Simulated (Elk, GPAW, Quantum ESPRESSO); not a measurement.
GdSi2Rh3 (P6/mmm, 6 atoms in the cell) computed with different codes at matched settings

Self-consistent single point, at a second geometry (lattice scaled by 0.98). First geometry:

```xyz
6
Lattice="5.5130 0.0000 0.0000 -2.7565 4.7744 0.0000 0.0000 0.0000 3.6489" Properties=species:S:1:pos:R:3 pbc="T T T"
Gd     0.0000     0.0000     0.0000
Si     2.7565     1.5915     0.0000
Si     0.0000     3.1829     0.0000
Rh     2.7565     0.0000     1.8245
Rh     1.3782     2.3872     1.8245
Rh    -1.3782     2.3872     1.8245
```
Moments meant for the start (each program seeds them in its own way; μB, in the order of the atoms Gd Si Si Rh Rh Rh): 7.0 0.0 0.0 0.0 0.0 0.0.

Shared settings, as Quantum ESPRESSO writes them: occupations = smearing; smearing = gauss; degauss = 0.0073499 Ry; nspin = 2; K_POINTS = automatic 5 5 6 0 0 0. Potentials and cutoffs stand in the table.

| code | model | ΔF from the first geometry (meV/atom) | pressure (GPa) | size of the net moment (μB/atom) | cutoff |
|---|---|---|---|---|---|
| GPAW | LDA (Perdew-Wang 92), GPAW PAW datasets LDA (gpaw-data 1.0.1) | 0.3 | 6.45 | 1.16 | 850 eV |
| Elk | LDA (PW92), all-electron FP-LAPW, Elk's shipped species files, APW+lo basis with extra local orbitals | – | – | 1.16 | rgkmax 7.5 |
| Quantum ESPRESSO | LDA (PZ), SSSP 1.1.2 efficiency (PBE) pseudopotentials | -7.3 | 4.80 | 1.16 | 60 Ry |

A dash marks a value that a program does not give, or that is left out as unsure.

On GPAW's run: spin-orbit coupling is off. With one magnetic atom in the cell only a parallel order is possible. With U or open f shells several self-consistent states can exist. The f electrons are in the valence without U or exact exchange, which can misplace them near the Fermi level. Spin-orbit terms, which matter for f shells, are left out.

The spread over the programs that give each value: ΔF from the first geometry within 7.6 meV/atom; pressure within 1.65 GPa; size of the net moment within 0.00 μB/atom.

Elk treats all electrons, but the usual bases taken here (sphere radii, linearisation, local orbitals, empty states) were not tested for convergence, so the values are no reference for the others. The same LDA comes in different parametrisations, which differ slightly. Quantum ESPRESSO's run applies LDA to pseudopotentials made for PBE. This inconsistency can shift its pressure and ΔF, so the spread doesn't measure the difference between the programs alone.

The starting cell comes from a database of computed structures (which also holds hypothetical and non-ambient phases and stackings), without a prior relaxation at this level. For this run, on top of that: lattice scaled by 0.98.

Left out of this page: unnamed code (with a known weakness of the program).
